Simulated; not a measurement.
**How a calculation on PbI2K2O4C2H2 (Amm2, 13 atoms in the cell) responds to its settings**

```
CELL_PARAMETERS angstrom
      5.70550     0.00000     0.00000
      0.00000     3.33044     6.69922
      0.00000    -3.33044     6.69922
ATOMIC_POSITIONS crystal
  Pb 0.50000 0.06422 0.06422
  I  0.50000 0.65397 0.65397
  I  0.00000 0.18219 0.18219
  K  0.00000 0.49620 0.49620
  K  0.00000 0.81660 0.81660
  O  0.30930 0.71120 0.14760
  O  0.69070 0.14760 0.71120
  O  0.69070 0.71120 0.14760
  O  0.30930 0.14760 0.71120
  C  0.50000 0.63200 0.15360
  C  0.50000 0.15360 0.63200
  H  0.50000 0.50409 0.16328
  H  0.50000 0.16328 0.50409
```

Base run A: LDA (PW92), default PAW files made with PBE, self-consistent single point.

Its settings: basis.ecutwfc = 30.9 Ry; kpoints.mp_grid.grid = 6 6 6; hamiltonian.xc = lda; hamiltonian.pseudopotentials = {kind: paw} (the program's default PAW files); scf.occupations.method = fermi_dirac; scf.occupations.width = 0.0073 Ry.

The starting cell comes from a database of published, mostly measured structures (it also holds non-ambient and calculated ones), without a prior relaxation at this level. Its lattice was rescaled by a random factor within 2.5 % of one. Spin-orbit coupling is off. The atoms are not relaxed in any run, and scaling the lattice keeps their fractional positions, so it also stretches or squeezes the bonds inside the formate ions. The C–H bonds start too short, as is common in X-ray structures, which gives large forces and adds to the pressure. The pressures and energies therefore don't show the equilibrium volume of the relaxed crystal. The program's pressure includes its estimate of the finite-basis (Pulay) stress.

ΔF is the free energy per atom less that of run A. 

The first pressure column holds the program's estimate of the finite-basis (Pulay) stress, which hides part of the cutoff error; the other is without it.

In some runs the Pulay estimate is large (up to 42 GPa), a sign of a cutoff far from converged.

Run A gave: pressure (GPa) 5.76; largest force (eV/Å) 10.851; gap on the mesh (eV) 3.298; pressure at a fixed set of plane waves (GPa) 5.40.

Runs:
- B: lattice scaled by 0.97
- C: lattice scaled by 0.97; basis.ecutwfc: 30.9 Ry → 18.4 Ry
- D: lattice scaled by 0.985
- E: lattice scaled by 0.985; basis.ecutwfc: 30.9 Ry → 18.4 Ry
- F: lattice scaled by 1.015
- G: lattice scaled by 1.015; basis.ecutwfc: 30.9 Ry → 18.4 Ry
- H: lattice scaled by 1.03
- I: lattice scaled by 1.03; basis.ecutwfc: 30.9 Ry → 18.4 Ry
- J: basis.ecutwfc: 30.9 Ry → 18.4 Ry

Problem. What does run H change against A?

Solution. The free energy drops by 31.1 meV/atom, the pressure goes from 5.76 to 0.14 GPa, the largest force goes from 10.851 to 8.496 eV/Å and the gap on the mesh goes from 3.298 to 3.280 eV.

Problem. What does run B change against A?

Solution. The free energy rises by 102 meV/atom, the pressure goes from 5.76 to 13.84 GPa, the largest force goes from 10.851 to 13.57 eV/Å and the gap on the mesh goes from 3.298 to 3.256 eV.

| run | ΔF (meV/atom) | pressure (GPa) | largest force (eV/Å) | gap on the mesh (eV) | pressure at a fixed set of plane waves (GPa) |
|---|---|---|---|---|---|
| A | 0.00 | 5.76 | 10.851 | 3.298 | 5.40 |
| B | 101.6 | 13.84 | 13.569 | 3.256 | 13.44 |
| C | 1047.8 | 13.14 | 13.432 | 3.265 | -28.80 |
| D | 40.8 | 9.44 | 12.162 | 3.283 | 9.06 |
| E | 989.3 | 9.06 | 11.998 | 3.290 | -31.21 |
| F | -23.3 | 2.69 | 9.632 | 3.299 | 2.35 |
| G | 927.3 | 2.77 | 9.445 | 3.323 | -34.26 |
| H | -31.1 | 0.14 | 8.496 | 3.280 | -0.18 |
| I | 917.7 | 0.43 | 8.312 | 3.299 | -35.06 |
| J | 951.0 | 5.69 | 10.671 | 3.316 | -33.03 |

Keys are those of the program.
